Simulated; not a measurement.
Take InAs in the zinc blende structure (space group F-43m, No. 216; a = 6.187 Å) as the base.

All numbers come from PBE (PAW, spin-orbit coupling left out), earlier PAW set.

One change was made to it. Results:

```
quantity                             base       after
-----------------------------  ----------  ----------
shortest interatomic distance     2.679 Å     2.369 Å
density                        5.32 g/cm³  7.14 g/cm³
```

Task: Name the change that was made.
(A) In → Ru
(B) As → Ru
(C) As → Sb

Result: A, In → Ru. For comparison, the shortest interatomic distance in the other runs: As → Sb gives 2.873 Å; As → Ru gives 2.605 Å.

Whether these cells are dynamically stable was not tested. As relaxed here, RuAs and InRu are hypothetical phases, not in the database extracts checked. All final runs are without spin polarisation. An odd electron count without spin: RuAs and InRu. InRu has a high density of states at the Fermi level and may be magnetic at this level.
